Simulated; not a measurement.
Consider a cubic form of Si₃N₄ (space group I-43d, No. 220; a = 6.4548 Å) that is none of the known α, β and γ phases. Axes: x, y, z lie along the cube axes.

Computed with PBEsol (plane waves to 420 eV, PAW, spin-orbit coupling left out).

Base values:

| Quantity | Result |
|---|---|
| Pressure | 0.00 GPa |
| Band gap | 3.97 eV |
| Smallest direct gap | 4.14 eV |
| Shortest interatomic distance | 1.747 Å |

Now apply this change: tensor shear ε_yz = +3.16 % (engineering shear γ = 0.0632); the atoms relax in the strained cell.

What happens to the pressure, band gap, smallest direct gap and shortest interatomic distance?

The pressure (mean of the normal stresses, compression positive) goes from zero to 0.35 GPa; the band gap drops by 0.405 eV, from 3.97 eV to 3.56 eV; the smallest direct gap falls by 0.49 eV (4.14 eV → 3.65 eV); the shortest interatomic distance shrinks by 0.0196 Å to 1.728 Å.

Whether these cells are dynamically stable was not tested.

The program is a quantum-chemistry and plane-wave code.
